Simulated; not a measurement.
**Pt on the 1x1 (111) surface of fcc Pt, one in a 2x2 cell, started at the site 'hollow Pt-Pt-Pt over Pt at depth 4.6 Å'**

Method: PBE (plane waves to 420 eV, PAW).

Model: 17-atom slab, 6.9 Å thick at the start under the adsorbate (thin: gaps and levels are the slab's own), 6x6x1 mesh, Fermi-Dirac 0.1 eV, dipole correction, 8 atoms held, the rest relaxed; start symmetry kept, larger cells not searched; spin-polarised, no spin-orbit, no U, no dispersion correction. The starting moment vanished. At the end it is bonded to 3 Pt. In PBE it is, or lies within 0.03 eV of, the lowest of the starts that converged.

| Quantity | Value |
|---|---|
| adsorption energy against an atom of fcc Pt | 1.26 eV |
| work function of the top face | 4.51 eV |
| change of the work function | -1.16 eV |
| change of the step from the bottom to the top vacuum level, against the clean slab | -1.15 eV |
| energy released by relaxation | 0.49 eV |
| height of the binding atom over the mean of the host atoms within 0.3 Å of the top one | 1.980 Å |
| magnetic moment of the cell | 0.00 μB |
| nearest host atoms of the binding atom | Pt at 2.58 Å, Pt at 2.58 Å, Pt at 2.58 Å |
| largest move of a host atom | 0.08 Å |
| cost | about 30 core-minutes (a rough figure) |

A negative adsorption energy means that the adsorbate is more stable on the surface than in its reference.
